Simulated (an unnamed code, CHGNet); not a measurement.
For CsCl-type AuZn (cubic form, which distorts at low temperature), the machine-learned potential CHGNet 0.3.0 (trained on PBE and PBE+U data) gives:

| Quantity | Value |
|---|---|
| equilibrium lattice constant a | 3.194 Å |
| enthalpy of formation | -0.263 eV/atom |

What does PBE0 (PAW; the unnamed code) give for the same quantities?


- lattice constant a: 3.169 Å (decreases by 0.8 %)
- formation enthalpy: -0.253 eV/atom (moves by +0.010 eV/atom)

For comparison: formation enthalpy -0.235 ± 0.04 eV/atom (measured, temperature not stated, not corrected to a static lattice; as tabulated in Nepal et al. (2020), arXiv:2007.11150).

Changes are worked out from the printed values.

Unless a cell is named, each level is at its own relaxed cell (CHGNet 0.3.0 16.30, PBE0 15.91 Å³/atom).

Levels without +SOC leave out spin–orbit coupling, which shifts energies and cells of such heavy elements.

Caveats: symmetry holds this phase in the static calculation, where it need not be a minimum (PBE0); the energies CHGNet 0.3.0 was trained on hold corrections fitted to measured formation enthalpies for compounds with anions, such as oxides, but none for intermetallics such as AuZn. The unnamed code's density-functional and Hartree–Fock values are scalar-relativistic unless marked +SOC, with PAW data made under PBE.
